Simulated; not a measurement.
```yaml
crystal:
  lattice:
    - [8.34465, 0.00000, 0.00000]
    - [-4.17233, 7.22668, 0.00000]
    - [0.00000, 0.00000, 30.67100]
  atoms:
    - { symbol: S, position: [0.23844, 0.04563, 0.30692] }
    - { symbol: S, position: [0.37584, 0.47772, 0.30815] }
    - { symbol: S, position: [0.52228, 0.89813, 0.30815] }
    - { symbol: S, position: [0.66667, 0.33333, 0.30630] }
    - { symbol: S, position: [0.80718, 0.76156, 0.30692] }
    - { symbol: S, position: [0.95437, 0.19282, 0.30692] }
    - { symbol: S, position: [0.10187, 0.62416, 0.30815] }
    - { symbol: Mo, position: [0.19074, 0.23531, 0.35813] }
    - { symbol: Mo, position: [0.33333, 0.66667, 0.36138] }
    - { symbol: Mo, position: [0.47920, 0.09403, 0.35753] }
    - { symbol: Mo, position: [0.61483, 0.52080, 0.35753] }
    - { symbol: Mo, position: [0.76469, 0.95543, 0.35813] }
    - { symbol: Mo, position: [0.90597, 0.38517, 0.35753] }
    - { symbol: Mo, position: [0.04457, 0.80926, 0.35813] }
    - { symbol: S, position: [0.24189, 0.04036, 0.41004] }
    - { symbol: S, position: [0.37784, 0.46039, 0.41083] }
    - { symbol: S, position: [0.53961, 0.91746, 0.41083] }
    - { symbol: S, position: [0.66667, 0.33333, 0.40822] }
    - { symbol: S, position: [0.79847, 0.75811, 0.41004] }
    - { symbol: S, position: [0.95964, 0.20153, 0.41004] }
    - { symbol: S, position: [0.08254, 0.62216, 0.41083] }
    - { symbol: Ir, position: [0.00000, 0.00000, 0.48570] }
    - { symbol: Ir, position: [0.99387, 0.31686, 0.48282] }
    - { symbol: Ir, position: [0.00722, 0.65916, 0.48330] }
    - { symbol: Ir, position: [0.32299, 0.00613, 0.48282] }
    - { symbol: Ir, position: [0.34084, 0.34806, 0.48330] }
    - { symbol: Ir, position: [0.33333, 0.66667, 0.48589] }
    - { symbol: Ir, position: [0.65194, 0.99278, 0.48330] }
    - { symbol: Ir, position: [0.66667, 0.33333, 0.48156] }
    - { symbol: Ir, position: [0.68314, 0.67701, 0.48282] }
    - { symbol: Ir, position: [0.89498, 0.77619, 0.55472] }
    - { symbol: Ir, position: [0.88121, 0.10502, 0.55472] }
    - { symbol: Ir, position: [0.88801, 0.43986, 0.55445] }
    - { symbol: Ir, position: [0.22535, 0.78127, 0.55492] }
    - { symbol: Ir, position: [0.22381, 0.11879, 0.55472] }
    - { symbol: Ir, position: [0.21873, 0.44408, 0.55492] }
    - { symbol: Ir, position: [0.55592, 0.77465, 0.55492] }
    - { symbol: Ir, position: [0.55186, 0.11199, 0.55445] }
    - { symbol: Ir, position: [0.56014, 0.44814, 0.55445] }
    - { symbol: Ir, position: [0.77778, 0.88889, 0.62528] }
    - { symbol: Ir, position: [0.77778, 0.22222, 0.62532] }
    - { symbol: Ir, position: [0.77778, 0.55556, 0.62532] }
    - { symbol: Ir, position: [0.11111, 0.88889, 0.62528] }
    - { symbol: Ir, position: [0.11111, 0.22222, 0.62528] }
    - { symbol: Ir, position: [0.11111, 0.55556, 0.62537] }
    - { symbol: Ir, position: [0.44444, 0.88889, 0.62537] }
    - { symbol: Ir, position: [0.44444, 0.22222, 0.62532] }
    - { symbol: Ir, position: [0.44444, 0.55556, 0.62537] }
    - { symbol: Ir, position: [0.00000, 0.00000, 0.69597] }
    - { symbol: Ir, position: [0.00000, 0.33333, 0.69554] }
    - { symbol: Ir, position: [0.00000, 0.66667, 0.69565] }
    - { symbol: Ir, position: [0.33333, 0.00000, 0.69554] }
    - { symbol: Ir, position: [0.33333, 0.33333, 0.69565] }
    - { symbol: Ir, position: [0.33333, 0.66667, 0.69565] }
    - { symbol: Ir, position: [0.66667, 0.00000, 0.69565] }
    - { symbol: Ir, position: [0.66667, 0.33333, 0.69570] }
    - { symbol: Ir, position: [0.66667, 0.66667, 0.69554] }
```

The numbers are results of PBE+D3(BJ) (plane waves to 420 eV, PAW), not measurements. Scalar-relativistic, without spin–orbit coupling; the runs are not spin-polarised. Its k-point mesh 5×5×1, Fermi–Dirac width 0.05 eV. A dipole correction is on.

**Question.** Name the layers and their stacking, and give its binding and band alignment.

**Answer.** Ir-slab (3×3) on MoS2 (√7×√7), started at antiparallel, no shift (MoS2 trigonal-prismatic (1H); with S of the lower layer towards Ir of the upper; layers strained to one cell); the local minimum reached from a spacing of 2.9 Å, and another start can end elsewhere.
- step of the vacuum level across the stack (top less bottom) = +0.57 eV
- in-plane strain of Ir-slab against the same thin slab relaxed alone = +3.7 %
- interaction energy of the frozen layers = -117.5 meV/Å²
- interaction energy without the D3 term at this geometry = -36.9 meV/Å²
- work functions of the lower and upper faces = 4.86 and 5.43 eV
- estimate of the barrier from a rigid shift of the sheet's edges = withheld, since binding this strong or this close can mix the sheet's bands with the metal's
- work function of the free Ir-slab face = 5.49 eV
- electron barrier by the Schottky–Mott rule, from the layers frozen as in the stack = 1.37 eV
